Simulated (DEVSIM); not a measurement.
Structure: Mo/ZrO2/n-GaSb capacitor, at 300 K.

| layer (left to right) | material | thickness (nm) | Nd (cm⁻³) |
|---|---|---|---|
| 1 | ZrO2 | 21.0 | - |
| 2 | GaSb | 3600 | 2.8e16 |

Metal gate on the left, work function 4.6 eV. Fixed charge at the semiconductor interface -1.8e10 cm⁻² (in units of +e); interface traps 3e10 cm⁻² eV⁻¹, uniform in energy, neutral level at 0.5 of the gap above the valence band.

Constants are typed, rounded textbook-type inputs, not results; the design itself was drawn at random and stands for no fabricated device. Values at 300 K.

```csv
parameter,ZrO2,GaSb
gap (eV),5.7,0.726
affinity (eV),2.6,4.06
permittivity,25,15.7
Nc (cm⁻³),-,2.1e17
Nv (cm⁻³),-,1.8e19
```

Simulated with DEVSIM: 1D Poisson equation in equilibrium, Boltzmann statistics, complete ionisation; no quantum confinement or tunnelling. Metal contacts follow the ideal Schottky-Mott rule: no Fermi-level pinning, no interface dipoles.

Task: Give the band bending (positive: bands bend down) and minority sheet density.

Result: 
```json
[
 {"Vg (V)": "-0.6", "ψs (V)": "-0.671", "minority carriers (cm⁻²)": "2.2e12"},
 {"Vg (V)": "-0.45", "ψs (V)": "-0.651", "minority carriers (cm⁻²)": "1.4e12"},
 {"Vg (V)": "-0.3", "ψs (V)": "-0.619", "minority carriers (cm⁻²)": "5.9e11"},
 {"Vg (V)": "-0.15", "ψs (V)": "-0.552", "minority carriers (cm⁻²)": "7.0e10"},
 {"Vg (V)": "0", "ψs (V)": "-0.423", "minority carriers (cm⁻²)": "5.9e8"},
 {"Vg (V)": "0.15", "ψs (V)": "-0.287", "minority carriers (cm⁻²)": "< 1e8"},
 {"Vg (V)": "0.3", "ψs (V)": "-0.153", "minority carriers (cm⁻²)": "< 1e8"},
 {"Vg (V)": "0.45", "ψs (V)": "-0.030", "minority carriers (cm⁻²)": "< 1e8"}
]
```
